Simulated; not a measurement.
# Stacking variants in As

Consider As in the A7 type structure (space group R-3m, No. 166; layered).

```yaml
crystal:
  lattice:
    - [1.88053, 1.08572, 3.57784]
    - [-1.88053, 1.08572, 3.57784]
    - [0.00000, -2.17144, 3.57784]
  atoms:
    - { symbol: As, position: [0.22600, 0.22600, 0.22600] }
    - { symbol: As, position: [0.77400, 0.77400, 0.77400] }
```

Each stacking is fully relaxed; shifts [u, v] are in units of the layer's in-plane vectors (at 120° in hexagonal layers), while a₁, a₂ are such vectors taken at 60°.

Computed with r2SCAN+rVV10, scalar-relativistic without spin-orbit coupling.

The stacking in (b) is that of the A7 structure above, while (a) and (c) are hypothetical.

Candidates:
(a) one layer a cell, next layer shifted by [0, 0], start P-3m1
(b) one layer a cell, next layer shifted by 2(a₁+a₂)/3, start R-3m
(c) two layers a cell, second shifted by (a₁+a₂)/3, start P-3m1

Problem. Order them by gap between layers (the widest one, where a cell has unequal gaps), highest first.

Solution. (c) two layers a cell, second shifted by (a₁+a₂)/3, start P-3m1 (4.00 Å, the wider of its two unequal gaps), (a) one layer a cell, next layer shifted by [0, 0], start P-3m1 (3.15 Å), (b) one layer a cell, next layer shifted by 2(a₁+a₂)/3, start R-3m (2.30 Å)

Relaxations started from symmetric cells, and stability against distortions was not tested.
